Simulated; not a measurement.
# Effect of Ca on a Ti site on TiS2

The reference is a 24-atom supercell of TiS₂ in the CdI2 type structure (space group P-3m1, No. 164; a = 3.298 Å, c = 5.340 Å; layered, stacked along the Cartesian z axis) at its relaxed geometry.

It is then changed as follows: one Ti atom is replaced by Ca, atoms relaxed at fixed cell, starting from a slightly rattled geometry.

Method: Kohn–Sham DFT with the PBEsol-D3(BJ) functional, run with PAW and 420 eV plane waves, without spin-orbit coupling. k-mesh 6×6×6 (Γ-centred); smearing 0.05 eV (Fermi–Dirac).

```csv
quantity,base,changed,shift
largest displacement of a host atom from its site in the perfect cell,–,0.24 Å,–
mean distance from the defect site to its nearest host atoms,2.38 Å,2.58 Å,+0.20 Å
```

Final structure:

```
CaTi7S16
1.0
    6.59607     0.00000    -5.34013
   -3.29803     5.71236     0.00000
    6.59607     0.00000     5.34013
Ca Ti S
1 7 16
Direct
  0.99914   0.00031   0.00131
  0.99958   0.50011   0.00076
  0.25341   0.00230   0.25237
  0.25337   0.50334   0.25244
  0.49983   0.00026   0.50077
  0.49965   0.50006   0.50066
  0.74591   0.99770   0.74912
  0.74610   0.49686   0.74918
  0.95596   0.36749   0.23543
  0.95607   0.82403   0.23527
  0.20014   0.33506   0.46988
  0.20163   0.83706   0.47231
  0.44341   0.32898   0.71605
  0.44336   0.83032   0.71600
  0.69722   0.33275   0.96859
  0.67239   0.81332   0.95462
  0.79785   0.16345   0.52925
  0.79914   0.66536   0.53177
  0.04341   0.17652   0.76683
  0.04346   0.63392   0.76686
  0.32635   0.18667   0.04669
  0.30214   0.66765   0.03306
  0.55602   0.17001   0.28534
  0.55598   0.67118   0.28536
```

The cell is small, so the values are those of an ordered compound at a high defect concentration; dilute-limit values will differ. The final runs are not spin-polarised. The defect cell is not spin-polarised.
